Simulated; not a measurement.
Input:

```
CELL_PARAMETERS angstrom
     -0.00828     2.71488     2.72755
      2.71488    -0.00828     2.72755
      2.70660     2.70660     0.00000
ATOMIC_POSITIONS crystal
  Si 0.25038 0.25038 0.24962
  Si 0.99962 0.99962 0.00038
```

These are r2SCAN with spin-orbit coupling, rigid bands (plane waves, PAW) values and carry that method's errors. Condition of this run: uniaxial stress along [110] of 1 GPa (compression positive) (the target of the relaxation). Cell: cell and atoms relaxed with r2SCAN, then loaded as said.

Task: What conductivity effective mass do dilute electrons have at 300 K?

Result: 0.32 (x), 0.32 (y), 0.23 (z) mₑ.

Task: Predict the hole conductivity mass (n e² τ/σ) at 300 K from the diagonal elements of σ along the cubic axes.

Result: 0.31 (x), 0.31 (y), 0.34 (z) mₑ. These hide the main anisotropy: σ also has a large positive xy element, so holes are much lighter along the stress axis [110] than along [1-10].

Task: And the band gap?

Result: 0.70 eV at this level; semilocal functionals usually fall short of the measured gap.

Rigid bands, one relaxation time for all states, no polarons.
